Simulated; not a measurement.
Band offsets of GaN less AlN at a (11-20) junction, both in the wurtzite type on the lattice of GaN, plain interfaces, from a 7/7 superlattice relaxed at PBE. Every level ran on that geometry; hybrids on coarser meshes.

Values marked by level come from PBE (plane waves to 420 eV, PAW); r2SCAN (plane waves to 500 eV, PAW); HSE06 (plane waves to 420 eV, PAW); HSE06 with spin-orbit coupling (plane waves to 420 eV, PAW). Geometries and values that name no level are of the first. Values not marked SOC have no spin–orbit coupling; PBE gaps are too small against experiment. Its k-point mesh 4×5×1, Fermi–Dirac width 0.01 eV. HSE06 ran on meshes of its own (4×4×7, 4×4×6, 3×3×1, 3×3×6 and others); its edges and gaps are taken over the mesh and over extra points off it, mostly where PBE has its edges.

| level | valence offset (eV) | conduction offset (eV) | alignment |
|---|---|---|---|
| PBE | +0.52 | -1.20 | type I |
| r2SCAN | +0.56 | -1.37 | type I |
| HSE06 edges, PBE line-up | [?] | [?] | [?] |
| HSE06 | [?] | [?] | – |
| HSE06+SOC | [?] | [?] | [?] |

**Question.** Some entries are withheld; supply them.

**Answer.** 
- HSE06 edges, PBE line-up, valence offset (eV): +0.62
- HSE06 edges, PBE line-up, conduction offset (eV): -1.19
- HSE06 edges, PBE line-up, alignment: type I
- HSE06, valence offset (eV): +0.58
- HSE06, conduction offset (eV): -1.23
- HSE06+SOC, valence offset (eV): +0.59
- HSE06+SOC, conduction offset (eV): -1.22
- HSE06+SOC, alignment: type I

Against the last row, PBE's valence offset differs by -0.07 eV and its conduction offset by +0.02 eV (PBE less that row).
